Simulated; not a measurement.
# FeAs2 under a change: ↑↓ start, q = (0, 0, 0), 6 atoms

Start from FeAs2 (space group Pnnm, No. 58; a = 5.244 Å, b = 5.906 Å, c = 2.841 Å; non-magnetic).

One thing is altered: the moments start antiparallel in the pattern ↑↓ in a 6-atom cell (no doubling), and the cell is relaxed again.

Level of theory: Kohn–Sham DFT with the PBEsol functional, run with PAW and 420 eV plane waves, spin-orbit coupling left out. Settings: 6×6×12 k-points, 0.05 eV Fermi–Dirac smearing.

| quantity | base | changed | shift |
|---|---|---|---|
| volume per atom | 14.66 Å³ | 14.66 Å³ | 0.00 Å³ |
| space group (of the atoms, moments ignored) | Pnnm (No. 58) | Pnnm (No. 58) | – |
| shortest interatomic distance | 2.327 Å | 2.327 Å | 0.000 Å |
| energy relative to the base (σ→0) | 0 meV/atom | 0 meV/atom | 0 meV/atom |
| band gap | 0.25 eV | 0.25 eV | 0.00 eV |
| gap character (in this cell's own zone, which can be folded) | indirect, R → Γ–Z (57 % along) | indirect, R → Γ–Z (57 % along) | – |
| width of the top valence band | 0.60 eV | 0.60 eV | 0.00 eV |

Final structure:

```xyz
6
Lattice="5.2435 0.0000 0.0000 0.0000 5.9061 0.0000 0.0000 0.0000 2.8408" Properties=species:S:1:pos:R:3 pbc="T T T"
Fe     0.0000     0.0000     0.0000
Fe     2.6217     2.9531     1.4204
As     0.9400     2.1285     0.0000
As     4.3034     3.7776     0.0000
As     3.5618     0.8246     1.4204
As     1.6817     5.0816     1.4204
```

Cost of the whole job for the changed cell (relaxation, final SCF and bands): around 8 core-minutes (rough).

No phonon test of stability was made. Seeded moments were not kept for ↑↓ start, q = (0, 0, 0), 6 atoms and the base. All final runs are without spin polarisation. The zero or small gap of FeAs2 can change with the level of theory.
